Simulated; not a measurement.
A geometry from early in the relaxation of a constructed model of the (000-1) surface of wurtzite InN, N-terminated, 2x2 In adatom at H3 (bottom of the slab: 3 H on 4 bottom sites).

Host crystal: wurtzite InN, a metal or without a clear band gap (PBE, scalar-relativistic without spin-orbit coupling).

```xyz
44
Lattice="7.1615 0.0000 0.0000 -3.5808 6.2021 0.0000 0.0000 0.0000 31.0000" Properties=species:S:1:pos:R:3 pbc="T T T"
In     1.7747     1.0427     9.7557
In     5.3868     1.0428     9.7558
In    -0.0001     4.1166     9.7558
In     3.5808     4.1347     9.9135
N      0.0000     2.0674    10.5444
N      3.5808     2.0657    10.5129
N     -1.7890     5.1692    10.5129
N      1.7889     5.1692    10.5129
In     0.0000     2.0673    12.7032
In     3.5808     2.0673    12.7032
In    -1.7904     5.1684    12.7032
In     1.7904     5.1684    12.7032
N      1.7904     1.0337    13.4051
N      5.3711     1.0337    13.4051
N      0.0000     4.1347    13.4051
N      3.5808     4.1347    13.4051
In     1.7917     1.0329    15.5897
In     5.3698     1.0318    15.5935
In     0.0010     4.1368    15.5935
In     3.5798     4.1353    15.5932
N      0.0017     2.0664    16.2984
N      3.5790     2.0667    16.3005
N     -1.7907     5.1702    16.3005
N      1.7907     5.1682    16.3015
In    -0.0037     2.0695    18.4844
In     3.5845     2.0696    18.4846
In    -1.7905     5.1640    18.4846
In     1.7905     5.1683    18.4906
N      1.7903     1.0337    19.2324
N      5.3712     1.0338    19.1622
N     -0.0001     4.1345    19.1622
N      3.5809     4.1346    19.1625
In     1.7904     1.0337    21.4507
In     5.3712     0.9099    21.3256
In     0.1072     4.1966    21.3256
In     3.4735     4.1966    21.3256
N     -0.0585     2.1011    22.0858
N      3.6393     2.1011    22.0858
N     -1.7904     5.1008    22.0858
N      1.7904     5.1684    22.0766
H      1.7913     1.0331     8.0208
H      5.3702     1.0331     8.0208
H      0.0000     4.1358     8.0208
In    -1.7904     3.1010    23.1754
```

Slab: 44 atoms, 15.0 Å thick at the start with caps and adatoms; k 4x4x1, smearing 0.025 eV, dipole-corrected; one frame; symmetry of the start imposed; no spin (no spin-polarised run to compare, though such a face may carry moments), no spin-orbit, no U.

Problem. Which of the free atoms feel forces over three tenths of the largest with PBE, and what are they? Held atoms (counted from 1): 9, 10, 11, 12, 13, 14, 15, 16.

Solution. 

```
atom  Fx (eV/Å)     Fy     Fz
----  ---------  -----  -----
In4        0.00   0.00   1.10
In33       0.00   0.00   1.00
In44       0.00   0.00   0.86
N37       -0.64   0.37  -0.03
N38        0.64   0.37  -0.03
N39        0.00  -0.74  -0.03
In34       0.00  -0.24  -0.30
In35       0.21   0.12  -0.30
In36      -0.21   0.12  -0.30
```
